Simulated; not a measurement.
Output of an unnamed-code run (abridged):

```
WARN basis.ecutwfc = 420 eV, the default
WARN dft: RAYON_NUM_THREADS=1 ignored (pool sized by the plan → 1); use --threads N
Pseudopotentials: kind: paw
Pseudopotential: Sr, paw, valence charge 10
Pseudopotential: Te, paw, valence charge 16
Crystal: 2 atoms, lattice volume = 78.222 Å³
Basis set: ecut = 420 eV, 1471 PW (Γ), exchange–correlation on 72×72×72 points (8 copies of the dense FFT grid, shifted against one another)
Bands: 17, of which v1, the nominal top of the filled ones, is band 13 counted from 1 (12 counted from 0)
Symmetry: 48 space group operations
Space group: Fm-3m (ITA 225), of the structure as read, at distance tolerance 4.3e-5 Å
k-points: 35 of 729
Initial density: superposition of atomic densities (neutral atoms: chi_scale 0, normalization atom), corrected by the library's trained network
Initial wavefunctions: pseudopotential atomic-orbital guess
Eigensolver: davidson
Functional: x = pbe(κ = 0.804, μ = 0.2195149727645171), c = pbe(β = 0.06672455060314922)
SCF iter   1: F=—  HF=-10527.671706 eV  |F-HF|=—  |Δ(HF+E_count)|=         —  Δρ=5.30e-4  dr2=3.71e-4  ethr=1.77e-3  ⟨swp⟩=6.0  Hψ=3087  notcnv=0  defer=58
all-band conjugate gradients solve this SCF's bands
preconditioner: auto → none
SCF iter   2: F=—  HF=-10527.672074 eV  |F-HF|=—  |Δ(HF+E_count)|=   3.68e-4  Δρ=1.79e-4  dr2=1.62e-5  ethr=1.43e-6  ⟨swp⟩=3.3  Hψ=1715  notcnv=0  defer=64
SCF iter   3: F=—  HF=-10527.672131 eV  |F-HF|=—  |Δ(HF+E_count)|=   5.68e-5  Δρ=7.77e-5  dr2=3.12e-6  ethr=6.25e-8  ⟨swp⟩=2.2  Hψ=833  notcnv=0  defer=64
iter 4 did not close the SCF: its close was put off for the readings that it lacked (scf_convergence_deferred on its scf_iter line)
SCF iter   4: F=-10527.672145 eV  HF=-10527.672145 eV  |F-HF|=5.34e-8  |Δ(HF+E_count)|=   1.42e-5  Δρ=5.43e-6  dr2=2.37e-8  ethr=1.20e-8  ⟨swp⟩=2.0  Hψ=786  notcnv=0  defer=69
iter 5 did not close the SCF: its close was put off for the readings that it lacked (scf_convergence_deferred on its scf_iter line)
SCF iter   5: F=-10527.672145 eV  HF=-10527.672145 eV  |F-HF|=6.37e-10  |Δ(HF+E_count)|=   6.09e-8  Δρ=1.26e-6  dr2=1.19e-9  ethr=9.12e-11  ⟨swp⟩=2.0  Hψ=1051  notcnv=0  defer=70
SCF iter   6: F=-10527.672145 eV  HF=-10527.672145 eV  |F-HF|=1.56e-10  |Δ(HF+E_count)|=   1.18e-9  Δρ=3.09e-7  dr2=4.86e-11  ethr=4.57e-12  ⟨swp⟩=7.5  Hψ=3400  notcnv=0
SCF 1 converged in 6 iterations: F = -10527.672145 eV  dr2 = 4.86e-11
SCF converged after 6 iterations
Free energy (F): -10527.672145 eV
Harris-Foulkes:  -10527.672145 eV  (|F-HF|=1.56e-10)
Internal energy: -10527.672145 eV  (E = F + TS)
E sigma→0 (E₀):  -10527.672145 eV
Fermi energy:    6.098383 eV
--- Per-component energies (eV) ---
  E_band       = -388.618690
  E_kinetic    = 424.728886
  E_local      = -2159.162473  (includes V_loc(G=0)·N_el)
  E_nonlocal   = -108.020216
  E_hartree    = 1071.052099
  E_xc         = -297.730069
  E_vxc        = -266.362351  (∫ρ·V_xc dr)
  E_paw        = -7357.697805  (= ΣΔE_a)
  E_vpaw       = -421.906355  (= ΣTr[D̂ρ^β])
  E_aug_tail   = -0.000231  (compensation charges beyond the density's cutoff)
  E_ewald      = -2100.842336
  E_smearing   = -0.000000  (= −TS)
  E_closure    = -0.000000  (closes the sum)
  Σ components = -10527.672145   (vs F -10527.672145, Δ=0.00e0)
--- Forces (eV/Å), atoms counted from 1 ---
  atom   1  Sr    -0.00000000    -0.00000000    -0.00000000
  atom   2  Te     0.00000000    -0.00000000     0.00000000
  max |Σ_I F_I| component: 3.59e-29 eV/Å
--- Stress (GPa, compression-positive) ---
       -0.947495       0.000000       0.000000
       -0.000000      -0.947495       0.000000
        0.000000       0.000000      -0.947495
  P = ⅓ Tr σ = -0.9475 GPa (-9.475 kbar)
  The stress holds the Pulay correction. Without it, at fixed plane waves, as pw.x and ABINIT print it: P = -0.9579 GPa
--- Band table (eV; the first three rows and the last of 35) ---
  k-point 0: bands = ["-28.9656", "-28.9656", "-28.9563", "-28.9563", "-28.9563", "-28.6734", "-10.6520", "-10.6520", "-10.6520", "-3.7070", "6.0984", "6.0984", "6.0984", "8.7139", "9.4395", "9.4395", "9.4395"]
  k-point 1: bands = ["-28.9656", "-28.9656", "-28.9563", "-28.9562", "-28.9562", "-28.6730", "-10.6635", "-10.6524", "-10.6524", "-3.6493", "5.5767", "5.9397", "5.9397", "9.1127", "9.5957", "9.5957", "9.6557"]
  k-point 2: bands = ["-28.9657", "-28.9657", "-28.9562", "-28.9562", "-28.9562", "-28.6721", "-10.6925", "-10.6537", "-10.6537", "-3.4979", "4.6843", "5.6075", "5.6075", "9.2780", "9.9971", "9.9971", "10.7183"]
  k-point 34: bands = ["-28.9709", "-28.9656", "-28.9562", "-28.9561", "-28.9559", "-28.6639", "-10.7063", "-10.6942", "-10.6792", "-3.2287", "4.3829", "4.7430", "4.8596", "9.7054", "10.2807", "10.6462", "11.6915"]
```

The structure:

```
CELL_PARAMETERS angstrom
      0.00000     3.39443     3.39443
      3.39443     0.00000     3.39443
      3.39443     3.39443     0.00000
ATOMIC_POSITIONS crystal
  Sr 0.00000 0.00000 0.00000
  Te 0.50000 0.50000 0.50000
```

Q: Reconstruct the input of this run.

A: Other spellings and defaults could give the same log, and not every line can be read from it. The input that was run (DFT, PBE, plane waves, default PAW files):

Unnamed-code input:
```yaml
# SrTe
crystal:
  lattice:
    - [0.000000, 3.394427, 3.394427]
    - [3.394427, 0.000000, 3.394427]
    - [3.394427, 3.394427, 0.000000]
  atoms:
    - { symbol: Sr, position: [0.000000, 0.000000, 0.000000] }
    - { symbol: Te, position: [0.500000, 0.500000, 0.500000] }
kpoints:
  mp_grid: { grid: [9, 9, 9] }
hamiltonian:
  xc: pbe
  pseudopotentials: { kind: paw }
scf:
  occupations: { method: fixed }
output:
  forces: true
  eigenvalues: true
  stress: true
```

The starting cell comes from a database of computed structures (which also holds hypothetical and non-ambient phases and stackings), without a prior relaxation at this level. Its lattice was rescaled by a random factor within 2.5 % of one. Spin-orbit coupling is off. The unnamed code's pressure includes its estimate of the finite-basis (Pulay) stress.

The unnamed code is a quantum-chemistry and plane-wave program.
